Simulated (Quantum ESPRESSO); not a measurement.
Worked example: self-consistent single point of Nb₆AlSb (Pm-3, 8 atoms in the cell) in Quantum ESPRESSO.

Method of the run: PBEsol, PseudoDojo standard norm-conserving (PBESOL) pseudopotentials (plane waves; Quantum ESPRESSO).

The change in words: lattice scaled by 0.97; ecutwfc: 85 Ry → 51 Ry. Reference geometry:
```
CELL_PARAMETERS angstrom
      5.26429     0.00000     0.00000
      0.00000     5.26429     0.00000
      0.00000     0.00000     5.26429
ATOMIC_POSITIONS crystal
  Al 0.50000 0.50000 0.50000
  Nb 0.00000 0.50000 0.75029
  Nb 0.00000 0.50000 0.24971
  Nb 0.75029 0.00000 0.50000
  Nb 0.24971 0.00000 0.50000
  Nb 0.50000 0.75029 0.00000
  Nb 0.50000 0.24971 0.00000
  Sb 0.00000 0.00000 0.00000
```

Reference input (self-consistent single point, DFT, PBEsol, plane waves, PseudoDojo standard norm-conserving (PBESOL) pseudopotentials): ecutwfc = 85 Ry; occupations = smearing; smearing = cold; degauss = 0.0099958 Ry; potentials = {Al: Al.upf, Nb: Nb.upf, Sb: Sb.upf}; K_POINTS = automatic 4 4 4 0 0 0; conv_thr = 1e-10 Ry. This run's input differs from it in these lines:

```diff
@@ -10,6 +10,6 @@
     ibrav = 1,
-    celldm(1) = 9.9480663406,
+    celldm(1) = 9.6496237835,
     nat = 8,
     ntyp = 3,
-    ecutwfc = 85,
+    ecutwfc = 51,
     occupations = 'smearing',
@@ -26,9 +26,9 @@
 ATOMIC_POSITIONS angstrom
-Al    2.6321450000    2.6321450000    2.6321450000
-Nb    0.0000000000    2.6321450000    3.9497441441
-Nb    0.0000000000    2.6321450000    1.3145458559
-Nb    3.9497441441    0.0000000000    2.6321450000
-Nb    1.3145458559    0.0000000000    2.6321450000
-Nb    2.6321450000    3.9497441441    0.0000000000
-Nb    2.6321450000    1.3145458559    0.0000000000
+Al    2.5531805000    2.5531805000    2.5531805000
+Nb    0.0000000000    2.5531805000    3.8312515947
+Nb    0.0000000000    2.5531805000    1.2751094053
+Nb    3.8312515947    0.0000000000    2.5531805000
+Nb    1.2751094053    0.0000000000    2.5531805000
+Nb    2.5531805000    3.8312515947    0.0000000000
+Nb    2.5531805000    1.2751094053    0.0000000000
 Sb    0.0000000000    0.0000000000    0.0000000000
```

Output (repeated stretches shortened):

```
     Self-consistent Calculation

     iteration #  1     ecut=    51.00 Ry     beta= 0.70

     Threshold (ethr) on eigenvalues was too large:
     Diagonalizing with lowered threshold

     total energy              =    -932.66939716 Ry
     estimated scf accuracy    <       0.62585788 Ry

     iteration #  2     ecut=    51.00 Ry     beta= 0.70

     total energy              =    -932.77716661 Ry
     estimated scf accuracy    <       0.29172405 Ry

     iteration #  3     ecut=    51.00 Ry     beta= 0.70

     total energy              =    -932.84854985 Ry
     estimated scf accuracy    <       0.04790833 Ry

   [... 5 blocks of this kind left out ...]

     iteration #  9     ecut=    51.00 Ry     beta= 0.70

     total energy              =    -932.86079398 Ry
     estimated scf accuracy    <          1.4E-09 Ry

     iteration # 10     ecut=    51.00 Ry     beta= 0.70
     End of self-consistent calculation

     the Fermi energy is    18.2002 ev

!    total energy              =    -932.86079398 Ry
     estimated scf accuracy    <          4.2E-11 Ry
     smearing contrib. (-TS)   =       0.00150298 Ry
     internal energy E=F+TS    =    -932.86229695 Ry

     convergence has been achieved in  10 iterations

     Forces acting on atoms (cartesian axes, Ry/au):

     atom    1 type  1   force =     0.00000000    0.00000000    0.00000000
     atom    2 type  2   force =     0.00000000    0.00000000   -0.00708176
     atom    3 type  2   force =     0.00000000    0.00000000    0.00708176
     atom    4 type  2   force =    -0.00708176    0.00000000    0.00000000
     atom    5 type  2   force =     0.00708176    0.00000000    0.00000000
   [... lines left out ...]

     Total force =     0.017347     Total SCF correction =     0.000030

          total   stress  (Ry/bohr**3)                   (kbar)     P=     -343.82
  -0.00233726   0.00000000   0.00000000         -343.82        0.00        0.00
   0.00000000  -0.00233726   0.00000000            0.00     -343.82        0.00
   0.00000000   0.00000000  -0.00233726            0.00        0.00     -343.82

   JOB DONE.
```

The run converged in 10 iterations. Against the reference run the free energy rises by 799 meV/atom, the pressure goes from -6.73 to -34.38 GPa and the largest force goes from 0.024 to 0.182 eV/Å. Compression alone would raise the pressure; its fall here is an artefact of the 51 Ry cutoff, which is too low for these potentials (Pulay stress). The changes in energy and force also mix compression with this basis error, so they aren't the material's response to compression.

The starting cell comes from a database of computed structures (which also holds hypothetical and non-ambient phases and stackings), without a prior relaxation at this level. For this run, on top of that: lattice scaled by 0.97. Spin polarisation is off.

Cost on one core of a shared machine: roughly 90 s.
